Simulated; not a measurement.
Base system: AlNi in the CsCl type structure (space group Pm-3m, No. 221; a = 2.893 Å; not spin-polarised; relaxed with 0.1 eV smearing). Axes: x, y, z lie along the cube axes.

Calculations: PBE, PAW, 420 eV (without spin-orbit coupling), earlier PAW set.

For the base:

| Item | Result |
|---|---|
| Shortest interatomic distance | 2.506 Å |

Now apply this change: the symmetric strain tensor [-0.0085 -0.0186 -0.0009; -0.0186 0.0108 0.0197; -0.0009 0.0197 -0.0155], atoms relaxed at fixed cell.

Q: How does this affect the stress?

A: The stress (xx, yy, zz, yz, xz, xy; compression positive) is (3.0, 1.7, 3.6, -4.8, -0.4, 4.6) GPa.

Q: How does this affect the energy relative to the base?

A: The energy rises by 16 meV/atom.

Q: Predict the new shortest interatomic distance.

A: The shortest interatomic distance drops by 0.0734 Å, from 2.506 Å to 2.432 Å.

Stability against distortions was not tested. Starting moments died away, wholly or in part, for the base; another magnetic solution may exist. The final runs are not spin-polarised.
